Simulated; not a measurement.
Base system: AlAs in the zinc blende structure (space group F-43m, No. 216; a = 5.675 Å).

The other end (x = 1) is AlGa in the zinc blende structure (space group F-43m, No. 216; a hypothetical phase, not in the database extracts checked): 24.83 Å³/atom, gap zero; this end may not be an ambient phase.

Method: plane-wave PAW DFT at the PBEsol level (unnamed code 420 eV), without spin-orbit coupling.

Perturbation: Ga replaces 66.7 % of the As, ordered in a cell of 6 atoms (starting symmetry I-4m2) and fully relaxed.

Tabulated Pauling electronegativity and covalent radius: As 2.18, 1.19 Å; Ga 1.81, 1.22 Å.

Starting cell:

```yaml
crystal:
  lattice:
    - [0.00000, -2.89131, -2.89131]
    - [0.00000, -2.89131, 2.89131]
    - [-8.67392, 2.89131, 0.00000]
  atoms:
    - { symbol: Ga, position: [0.25000, 0.75000, 0.50000] }
    - { symbol: As, position: [0.58333, 0.08333, 0.16667] }
    - { symbol: Ga, position: [0.91667, 0.41667, 0.83333] }
    - { symbol: Al, position: [0.00000, 0.00000, 0.00000] }
    - { symbol: Al, position: [0.33333, 0.33333, 0.66667] }
    - { symbol: Al, position: [0.66667, 0.66667, 0.33333] }
```

### Question
Predict the new mean first-shell distances and mixing energy.

### Answer
The mean first-shell distances comes out as As–Al 2.397 Å (end compound 2.457 Å), Ga–Al 2.573 Å (end compound 2.527 Å); the mixing energy is -0.08 eV/atom (to 0.01 eV only: unlike meshes or grids) (against an end that may be hypothetical).

These are small ordered cells, not random alloys; other orderings at the same x differ. Stability against distortions was not tested. The final runs are not spin-polarised. Under x(Ga) = 0.667, 6 atoms, I-4m2 the cell changed shape so far that it is another structure.
